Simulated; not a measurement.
Consider the formation energy of LiTlH3 (cubic perovskite, Pm-3m) from the elements. Reaction: Tl (hcp) + Li (bcc) + 3/2 H2 (gas) → LiTlH3 (cubic perovskite). A negative value means that the right-hand side lies lower. The value is per atom of the solid.

LiTlH3 (cubic perovskite, Pm-3m), 5 atoms in the cell; this is a structure built by hand that this text hasn't matched to a measured one, k-point mesh 8×8×8 on the run's own vectors.
```xyz
5
Lattice="4.1698 0.0000 0.0000 0.0000 4.1698 0.0000 0.0000 0.0000 4.1698" Properties=species:S:1:pos:R:3 pbc="T T T"
Li     2.0849     2.0849     2.0849
Tl     0.0000     0.0000     0.0000
H      2.0849     0.0000     0.0000
H      0.0000     2.0849     0.0000
H      0.0000     0.0000     2.0849
```

Tl (hcp, P6₃/mmc), 2 atoms in the cell, k-point mesh 24×24×12 on the run's own vectors. Conventional cell: a = b = 3.588 Å, c = 5.642 Å, α = β = 90.00°, γ = 120.00°.

Li (bcc, Im-3m), 1 atom in the cell, k-point mesh 24×24×24 on the run's own vectors. Conventional cell: a = 3.4393 Å, b = 3.4393 Å, c = 3.4393 Å, α = 90.00°, β = 90.00°, γ = 90.00°.

An isolated H2 molecule (singlet) in a box of 11 × 11 × 13 Å.

All numbers come from an electronic-structure code, plane waves with PAW, the program's default PAW set, cutoff 420 eV. The structures are at rest with PBE. Neutral cells; Fermi-Dirac smearing of at most 0.10 eV in the solids, energies taken to zero width. A dispersion term (D3(BJ), or D4 for r2SCAN) was computed beside these levels and is taken off wherever the name lacks it. Static lattices, no vibrational contributions. No structure search was made; lower ones may exist. The runs are scalar-relativistic, without spin-orbit coupling.

Task: Give the value at the level PBE.

Result: 0.39 eV/atom, for Tl (hcp) + Li (bcc) + 3/2 H2 (gas) → LiTlH3 (cubic perovskite).
